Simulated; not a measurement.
WSi2, response to strain

Start from WSi2 (space group I4/mmm, No. 139; a = 3.229 Å, c = 7.870 Å; relaxed with 0.1 eV smearing). Axes: x, y, z lie along a, b, c of the conventional cell.

Strains are applied to the cell and any free atomic positions relax.

The values are results of PBE, PAW, 420 eV (without spin-orbit coupling), not measurements.

Notes on the quantities. energy relative to the base: free energy F; pressure: mean of the normal stresses, compression positive.

```json
[
 {"case": "base", "energy relative to the base": "0 meV/atom", "pressure": "0.0 GPa", "volume per atom": "13.67 Å³"},
 {"case": "uniaxial strain ε_xx = −2.00 %", "energy relative to the base": "+7.3 meV/atom", "pressure": "4.4 GPa", "volume per atom": "13.40 Å³"},
 {"case": "uniaxial strain ε_xx = −1.50 %", "energy relative to the base": "+4.1 meV/atom", "pressure": "3.3 GPa", "volume per atom": "13.47 Å³"},
 {"case": "uniaxial strain ε_xx = −1.00 %", "energy relative to the base": "+1.8 meV/atom", "pressure": "2.2 GPa", "volume per atom": "13.54 Å³"},
 {"case": "uniaxial strain ε_xx = −0.50 %", "energy relative to the base": "+0.4 meV/atom", "pressure": "1.1 GPa", "volume per atom": "13.61 Å³"},
 {"case": "uniaxial strain ε_xx = +0.50 %", "energy relative to the base": "+0.4 meV/atom", "pressure": "[?]", "volume per atom": "13.74 Å³"},
 {"case": "uniaxial strain ε_xx = +1.50 %", "energy relative to the base": "+3.9 meV/atom", "pressure": "-3.0 GPa", "volume per atom": "13.88 Å³"},
 {"case": "uniaxial strain ε_xx = +2.00 %", "energy relative to the base": "+6.8 meV/atom", "pressure": "-3.9 GPa", "volume per atom": "13.95 Å³"},
 {"case": "uniaxial strain ε_xx = +2.50 %", "energy relative to the base": "+11 meV/atom", "pressure": "-4.8 GPa", "volume per atom": "14.02 Å³"},
 {"case": "uniaxial strain ε_xx = +3.00 %", "energy relative to the base": "+15 meV/atom", "pressure": "-5.7 GPa", "volume per atom": "14.09 Å³"}
]
```

Fill in the withheld entries from the trend.


- uniaxial strain ε_xx = +0.50 %, pressure: -1.0 GPa

Stability against distortions was not tested. The final runs are not spin-polarised.
